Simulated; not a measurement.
## A computed series for ZnSiP2: pressure series

Start from ZnSiP2 in the chalcopyrite structure (space group I-42d, No. 122; a = 5.419 Å, c = 10.539 Å).

Cell and atoms are relaxed at each pressure.

Method: DFT with PBE, PAW potentials and a 420 eV plane-wave cutoff, no spin-orbit coupling.

| pressure (GPa) | volume per atom (Å³/atom) |
|---|---|
| -2 | 19.832 |
| -1 | 19.576 |
| 0 | 19.341 |
| 4.2 | ? |
| 9 | 17.716 |
| 18 | 16.607 |
| 30 | 15.530 |
| 45 | 14.537 |
| 60 | 13.774 |

### Question
Fit the third-order Birch–Murnaghan form P(V) = (3B₀/2)[(V₀/V)^(7/3) − (V₀/V)^(5/3)]·[1 + (3/4)(B₀′ − 4)((V₀/V)^(2/3) − 1)] (squares taken in P) to the rows shown and predict the withheld row.

### Answer
Least squares on the printed values gives V₀ = 19.342 Å³/atom, B₀ = 85.5 GPa, B₀′ = 4.2; this predicts 18.496 Å³/atom, and the run gives 18.490 Å³/atom, 0.006 lower.

Load acts through the strain it causes; cell and atoms are relaxed under it. No phonon test of stability was made. No other phases were tried under pressure.
